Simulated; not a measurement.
A 64-atom cell of Zr on the Ti site in rock-salt TiN, charge 0, off equilibrium (a step of a relaxation). Calculation: PBE, PAW (plane waves to 420 eV). 4×4×4 shifted k-points, no spin polarisation. The relaxation began from host sites. No random moves were made, so the site's symmetry is held.

```
64
Lattice="8.494 0.000 0.000 0.000 8.494 0.000 0.000 0.000 8.494" Properties=species:S:1:pos:R:3 pbc="T T T"
Zr     0.000     0.000     0.000
Ti     0.000     2.135     2.135
Ti     2.135     0.000     2.135
Ti     2.135     2.135     0.000
N      0.000     0.000     2.168
N      0.000     2.168     0.000
N      2.168     0.000     0.000
N      2.126     2.126     2.126
Ti     0.000     0.000     4.247
Ti     0.000     2.135     6.359
Ti     2.135     0.000     6.359
Ti     2.124     2.124     4.247
N      0.000     0.000     6.326
N      0.000     2.125     4.247
N      2.125     0.000     4.247
N      2.126     2.126     6.368
Ti     0.000     4.247     0.000
Ti     0.000     6.359     2.135
Ti     2.124     4.247     2.124
Ti     2.135     6.359     0.000
N      0.000     4.247     2.125
N      0.000     6.326     0.000
N      2.125     4.247     0.000
N      2.126     6.368     2.126
Ti     0.000     4.247     4.247
Ti     0.000     6.359     6.359
Ti     2.124     4.247     6.370
Ti     2.124     6.370     4.247
N      0.000     4.247     6.369
N      0.000     6.369     4.247
N      2.123     4.247     4.247
N      2.126     6.368     6.368
Ti     4.247     0.000     0.000
Ti     4.247     2.124     2.124
Ti     6.359     0.000     2.135
Ti     6.359     2.135     0.000
N      4.247     0.000     2.125
N      4.247     2.125     0.000
N      6.326     0.000     0.000
N      6.368     2.126     2.126
Ti     4.247     0.000     4.247
Ti     4.247     2.124     6.370
Ti     6.359     0.000     6.359
Ti     6.370     2.124     4.247
N      4.247     0.000     6.369
N      4.247     2.123     4.247
N      6.369     0.000     4.247
N      6.368     2.126     6.368
Ti     4.247     4.247     0.000
Ti     4.247     6.370     2.124
Ti     6.370     4.247     2.124
Ti     6.359     6.359     0.000
N      4.247     4.247     2.123
N      4.247     6.369     0.000
N      6.369     4.247     0.000
N      6.368     6.368     2.126
Ti     4.247     4.247     4.247
Ti     4.247     6.370     6.370
Ti     6.370     4.247     6.370
Ti     6.370     6.370     4.247
N      4.247     4.247     6.370
N      4.247     6.370     4.247
N      6.370     4.247     4.247
N      6.368     6.368     6.368
```

Task: Which atoms (counted from 1) feel the largest forces, and how much energy is released by the end of this relaxation?

Result: 
```tsv
atom	Fx	Fy	Fz	size (eV/Å)
N6	0.00	0.30	0.00	0.30
N7	0.30	0.00	0.00	0.30
N5	0.00	0.00	0.30	0.30
N13	0.00	0.00	-0.30	0.30
N22	0.00	-0.30	0.00	0.30
N39	-0.30	0.00	0.00	0.30
```
Relaxation lowers the energy by 0.038 eV.
